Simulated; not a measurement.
A periodic model of amorphous Al28O42W:

```
Al28WO42
1.0
    9.20718     0.00000     0.00000
    0.00000     9.20718     0.00000
    0.00000     0.00000     9.20718
Al O W
28 42 1
Direct
  0.58856   0.55613   0.69452
  0.30983   0.40482   0.63855
  0.39335   0.07183   0.15715
  0.99277   0.88469   0.26124
  0.01563   0.38966   0.61235
  0.77067   0.36177   0.18143
  0.03877   0.55285   0.32803
  0.74546   0.63664   0.35260
  0.94843   0.12109   0.44938
  0.23957   0.74385   0.11632
  0.74930   0.00811   0.69727
  0.70194   0.34680   0.52422
  0.10471   0.96827   0.70027
  0.27937   0.42585   0.10203
  0.27770   0.29570   0.36958
  0.94659   0.11246   0.96930
  0.74238   0.94496   0.17019
  0.25544   0.65312   0.81579
  0.27070   0.17908   0.87981
  0.75914   0.31447   0.87214
  0.44535   0.08541   0.62370
  0.61744   0.12486   0.36594
  0.77973   0.73836   0.90173
  0.95931   0.68939   0.68319
  0.50259   0.90477   0.90862
  0.43109   0.60761   0.37146
  0.04532   0.45590   0.90472
  0.28346   0.93135   0.41677
  0.80978   0.07388   0.32301
  0.55212   0.95579   0.73123
  0.37415   0.76712   0.44872
  0.88919   0.30135   0.49607
  0.66982   0.86236   0.00683
  0.91359   0.60516   0.86197
  0.65283   0.31260   0.33279
  0.62095   0.64049   0.85869
  0.12307   0.77857   0.73500
  0.16798   0.29209   0.53481
  0.18241   0.32265   0.96760
  0.37068   0.76267   0.94921
  0.66289   0.40550   0.02432
  0.86356   0.51234   0.26061
  0.37572   0.24102   0.72808
  0.09131   0.00446   0.37861
  0.09073   0.72182   0.24746
  0.89828   0.27939   0.05742
  0.81500   0.81932   0.72658
  0.57440   0.03241   0.20324
  0.27175   0.98979   0.61383
  0.67368   0.56205   0.51975
  0.15193   0.49006   0.73093
  0.34852   0.25332   0.19229
  0.65625   0.37620   0.71523
  0.10830   0.06969   0.86500
  0.40846   0.10759   0.41959
  0.28866   0.91759   0.20406
  0.15280   0.41436   0.26770
  0.16412   0.59580   0.99051
  0.98750   0.57713   0.52183
  0.39148   0.43415   0.45849
  0.81259   0.80543   0.29553
  0.34503   0.60021   0.19386
  0.39920   0.56692   0.71033
  0.93723   0.34028   0.78630
  0.93815   0.03335   0.62003
  0.93030   0.96113   0.09083
  0.58873   0.60210   0.25430
  0.77815   0.11522   0.86137
  0.40004   0.06245   0.96458
  0.64466   0.13784   0.56245
  0.51872   0.57578   0.04320
```

Calculation: PBE, scalar-relativistic without spin-orbit coupling (plane waves to 420 eV, PAW). Neutral PBE cell, which sets geometry, pressure and energy: sampling: a 2×2×2 Γ-centred mesh; Fermi-Dirac width 0.01 eV; collinear spin, started from moments on atoms. The usual formal charges leave 6 electrons over, so the level spacing at the Fermi energy parts defect or band states and needn't be the band gap. In the spin-polarised cell the level spacing at the Fermi energy can part levels of unlike spin.

The cell was made by melting and quenching with the CHGNet potential and then relaxed with DFT. O atoms were pushed apart under 1.9 Å during the dynamics, to hinder bonds among them. The hot cell started wider than the set density and was brought back towards it in steps. It is the lowest in DFT energy of 2 quenches. It is a model cell: composition and starting density were chosen by hand, and all elements were melted together. No dispersion term was used. Its density started from a set value of 3.43 and ended at 3.43 g/cm³. The simulated quench (nominally 340 K/ps over its main leg) is rapid and tends to freeze in more defects than a deposited or slowly cooled glass has. A cell of this size samples the disorder only roughly. The volume was held where the preparation left it.

Give the pressure, the energy against reference phases and the spacing of the highest filled and lowest empty levels.


```yaml
Pressure on a 2×2×2 Γ-centred mesh: 4.95 GPa
Largest force and stress component on that mesh (the relaxation ran on the zone centre alone): 0.41 eV/Å and 6.6 GPa
Energy relative to corundum + bcc W (lowest mix at this level among the phases computed, not always the ambient ones): 0.296 eV/atom
Level spacing at the Fermi energy on a 2×2×2 Γ-centred mesh (PBE): within the smearing (under twice its width)
net_moment: 2.15 μB
```

At PBE and the zone centre, how localised are the states just below and above the Fermi level (participation number: the atoms over which a state spreads)?

The highest filled state is spread over 37.0 atoms' worth, largest on W71, with weights by element (charge in smoothed Voronoi cells) O 0.51, Al 0.37, W 0.11. The lowest empty state is spread over 2.6 atoms' worth, largest on W71, with weights by element (charge in smoothed Voronoi cells) W 0.62, O 0.28, Al 0.10.

At PBE the lowest empty levels are localised at the zone centre, and the nearest spread-out levels below and above the Fermi energy lie 1.4 eV apart there. This distance is not a band gap. The spare electrons fill defect levels or the bottom of the conduction band, and the levels at the Fermi energy are partly filled.

Bonds are counted up to Al-Al 2.66 Å, Al-O 2.28 Å, Al-W 2.85 Å, O-O 1.58 Å, O-W 2.51 Å, W-W 3.04 Å. Two cations that share two anions don't count as bonded, nor two that share one unless they lie closer than Al-Al 2.59 Å, Al-W 2.77 Å, W-W 2.95 Å.

Added carriers, by PBE, scalar-relativistic without spin-orbit coupling on the zone centre alone. Charged cells keep the cell fixed and stand in a uniform background, with no image correction, at a width of 0.01 eV; where the count is odd the moment is locked at 1 μB, unless the neutral cell bore moments. Each starts from the undistorted neutral geometry alone. PBE's self-interaction favours spread-out carriers, so it can miss traps that a hybrid finds.

What happens at PBE when the cell takes an extra electron and the atoms relax?

Relaxation lowers the charged cell by 0.54 eV. The largest moves are O36 0.34 Å, O47 0.31 Å, Al23 0.28 Å, O34 0.23 Å. The neutral cell had unpaired spins already, so no single level is told as the carrier's. Bonds formed: Al25-O36, Al27-O46. Made neutral again at that geometry, the cell lies +0.43 eV from the neutral start.

What happens at PBE when the cell takes a hole and the atoms relax?

Relaxation lowers the charged cell by 0.05 eV. The largest moves are Al14 0.05 Å, O62 0.05 Å, O34 0.04 Å, O64 0.04 Å. The neutral cell had unpaired spins already, so no single level is told as the carrier's. No bond crosses its cut-off with a change of over 0.15 Å (metal-metal contacts aside). Made neutral again at that geometry, the cell lies +0.04 eV from the neutral start.

A PBE run started with 1 μB on atoms that lack a bond or may hold spare charge kept moments and lay lower, so the cell was relaxed again with them.
